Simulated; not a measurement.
**CdSe: response to strain and stress**

Take CdSe in the zinc blende structure (space group F-43m, No. 216; a = 6.1333 Å) as the base. Axes: x, y, z lie along the cube axes.

Atoms relax in every strained cell; under biaxial strain the out-of-plane vector relaxes, under stress the whole cell.

Level of theory: r2SCAN/PAW, no SOC.

Notes on the quantities. electron mass: principal values.

```csv
change,electron mass,band gap,pressure
base,0.093 mₑ,1.04 eV,0.01 GPa
"biaxial strain −4.63 %, plane normal [001]",___,___,___
"biaxial strain −0.20 %, plane normal [110]",0.093 mₑ,1.04 eV,0.11 GPa
"biaxial strain +3.82 %, plane normal [110]","0.084, 0.085, 0.092 mₑ",0.71 eV,-1.98 GPa
isotropic strain −0.59 %,0.095 mₑ,1.08 eV,0.96 GPa
isotropic strain +1.24 %,0.089 mₑ,0.96 eV,-1.75 GPa
uniaxial strain ε_zz = +0.70 %,0.092 mₑ,1.02 eV,-0.35 GPa
2 GPa uniaxial compression along x,"0.078, 0.095, 0.095 mₑ",0.76 eV,–
tensor shear ε_xz = −2.31 %,0.091 mₑ,0.92 eV,-0.02 GPa
0.5 GPa uniaxial tension along z,0.091 mₑ,1.00 eV,–
```

Problem. Some entries are withheld; estimate them.

Solution. 
- biaxial strain −4.63 %, plane normal [001], electron mass: 0.088, 0.088, 0.10 mₑ
- biaxial strain −4.63 %, plane normal [001], band gap: 0.94 eV
- biaxial strain −4.63 %, plane normal [001], pressure: 1.51 GPa

A biaxial case was relaxed in a doubled cell and then solved in the primitive one. Effective masses come from finite differences of ±0.01 Å⁻¹. Only the symmetry that the load breaks is released, and stability is untested. Under 2 GPa along x the cell shortens from 6.13 to 5.26 Å in that direction, a very large distortion beyond linear elasticity. Such a cell may lie outside the range where this phase exists.
